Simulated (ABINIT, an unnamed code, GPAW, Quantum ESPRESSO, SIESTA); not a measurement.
## Code comparison for ZnTe (F-43m, 2 atoms in the cell)

Self-consistent single point.

```yaml
crystal:
  lattice:
    - [0.00000, 3.03575, 3.03575]
    - [3.03575, 0.00000, 3.03575]
    - [3.03575, 3.03575, 0.00000]
  atoms:
    - { symbol: Zn, position: [0.50000, 0.50000, 0.50000] }
    - { symbol: Te, position: [0.25000, 0.25000, 0.25000] }
```

Shared settings, as the unnamed code writes them: kpoints.mp_grid.grid = 1 1 1; scf.occupations.method = fixed. Potentials and cutoffs stand in the table.

| code | model | pressure (GPa) | cutoff |
|---|---|---|---|
| Quantum ESPRESSO | PBE, PseudoDojo standard norm-conserving (PBE) pseudopotentials | 43.45 | 85 Ry |
| GPAW | PBE, GPAW PAW datasets PBE (gpaw-data 1.0.1) | 43.95 | 800 eV |
| unnamed code | PBE, PAW files | 43.60 | default |
| SIESTA | GGA PBE, numerical atomic orbitals TZP, PseudoDojo PBE standard norm-conserving potentials (rewritten from UPF to PSML) | 38.73 | grid 350 Ry |
| ABINIT | PBE, PAW (JTH v2.0 PBE PAW) | 43.93 | 30 Ha |

On the unnamed code's run: spin-orbit coupling is off.

The spread over the programs that give each value: pressure within 5.22 GPa.

SIESTA uses small atom-centred bases, whose incompleteness enters pressures, forces and empty levels differently from a plane-wave cutoff. The unnamed code's pressure is given at a fixed set of plane waves, as the other plane-wave codes print theirs; with its correction for the finite basis it is 43.69 GPa. In the pressure, SIESTA (by 5.03) lies more than 1 GPa from the median of the plane-wave programs.

On the base mesh (6 6 6) the same programs gave: the unnamed code pressure 2.56 GPa, gap on the mesh 1.316 eV; Quantum ESPRESSO pressure 2.57 GPa, gap on the mesh 1.315 eV; ABINIT pressure 2.73 GPa; GPAW pressure 2.38 GPa; SIESTA pressure 1.65 GPa.

The values differ from the base mesh's, so the mesh still matters here: the table compares the programs at equal settings.

The starting cell comes from a database of computed structures (which also holds hypothetical and non-ambient phases and stackings), without a prior relaxation at this level. Its lattice was rescaled by a random factor within 2.5 % of one.

Left out of this page: CP2K (on another mesh); Elk and FLEUR (not drawn, or without a comparable value).

Keys are those of the unnamed code.
